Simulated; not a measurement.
Start from Li2Se in the anti-fluorite structure (space group Fm-3m, No. 225; a = 6.006 Å). Axes: x, y, z lie along the cube axes.

Structures relaxed with PBE, no spin-orbit coupling.

Base:

Simulated powder pattern, Cu Kα1, λ = 1.54056 Å (kinematic, ideal powder, no thermal factors, no anomalous dispersion; the 8 strongest lines at most, above 2 %, up to 2θ = 90°):

```tsv
2θ (°)	I/Imax (%)	hkl
25.67	100	(111)
29.72	39	(200)
42.54	48	(220)
50.34	46	(311)
67.97	18	(331)
69.99	13	(420)
77.85	16	(422)
83.58	14	(511)
```

After one change:

Simulated powder pattern, Cu Kα1, λ = 1.54056 Å (kinematic, ideal powder, no thermal factors, no anomalous dispersion; the 8 strongest lines at most, above 2 %, up to 2θ = 90°):

```
2θ (°)  I/Imax (%)
------  ----------
25.48          100
29.27           26
29.95           12
41.88           16
42.38           32
49.66           31
50.53           15
67.66           12
```

**Question.** Name the change that was made.
(A) biaxial strain −3.00 %, plane normal [001], relaxed out of plane
(B) biaxial strain −0.50 %, plane normal [001], relaxed out of plane
(C) biaxial strain +2.50 %, plane normal [001], relaxed out of plane
(D) biaxial strain +1.50 %, plane normal [001], relaxed out of plane

**Answer.** D, biaxial strain +1.50 %, plane normal [001], relaxed out of plane. Its volume per atom is 18.46 Å³ against 18.06 Å³, and its space group is I4/mmm (No. 139).

Stability against distortions was not tested.
